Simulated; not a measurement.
A 49-atom cell of an Os vacancy holding two H atoms, both off its centre, in hcp Os, charge 0, off equilibrium (a step of a relaxation). Level of theory: PBE, PAW (plane waves to 420 eV). 4×4×4 shifted k-points, no spin polarisation. The relaxation began from host sites. No random moves were made, but the off-centre H atoms leave the cell without symmetry. Other starts of this defect can end lower.

```
49
Lattice="8.263 0.000 0.000 0.000 9.541 0.000 0.000 0.000 8.693" Properties=species:S:1:pos:R:3 pbc="T T T"
Os    -0.006     3.130     3.267
Os     1.345     0.818     3.282
Os     1.372     3.964     1.073
Os    -0.011     1.596     5.434
Os    -0.004     3.150     7.580
Os     1.348     0.828     7.587
Os     1.361     3.973     5.443
Os    -0.004     6.360     1.087
Os    -0.010     7.990     3.263
Os     1.373     5.567     3.270
Os     1.379     8.730     1.093
Os     0.000     6.377     5.428
Os    -0.004     7.943     7.574
Os     1.375     5.555     7.601
Os     1.387     8.761     5.428
Os     2.832     1.593     1.083
Os     2.780     3.198     3.296
Os     4.137     0.776     3.272
Os     4.138     3.982     1.087
Os     2.754     1.577     5.440
Os     2.736     3.176     7.601
Os     4.131     0.782     7.603
Os     4.135     3.958     5.438
Os     2.714     6.361     1.086
Os     2.750     7.947     3.257
Os     4.142     5.567     3.260
Os     4.132     8.737     1.087
Os     2.752     6.357     5.431
Os     2.758     7.940     7.605
Os     4.136     5.557     7.599
Os     4.130     8.747     5.434
Os     5.455     1.598     1.097
Os     5.538     3.165     3.258
Os     6.895     0.814     3.289
Os     6.873     3.965     1.080
Os     5.510     1.583     5.431
Os     5.533     3.172     7.608
Os     6.912     0.829     7.600
Os     6.894     3.970     5.437
Os     5.562     6.358     1.081
Os     5.511     7.947     3.256
Os     6.897     5.563     3.268
Os     6.882     8.763     1.099
Os     5.513     6.357     5.431
Os     5.506     7.942     7.604
Os     6.891     5.558     7.598
Os     6.870     8.765     5.423
H      0.981     2.129     1.793
H      0.007     0.500     0.375
```

Problem. Which atoms (counted from 1) feel the largest forces, and how much energy is released by the end of this relaxation?

Solution. 
| atom | Fx | Fy | Fz | size (eV/Å) |
|---|---|---|---|---|
| Os16 | -0.84 | -0.03 | 0.12 | 0.85 |
| Os32 | 0.62 | -0.18 | -0.14 | 0.66 |
| Os6 | 0.37 | -0.41 | 0.26 | 0.61 |
| Os2 | 0.47 | -0.13 | -0.30 | 0.57 |
| Os1 | 0.15 | 0.49 | -0.22 | 0.55 |
| Os38 | -0.32 | -0.36 | 0.19 | 0.52 |
Relaxation lowers the energy by 0.21 eV.
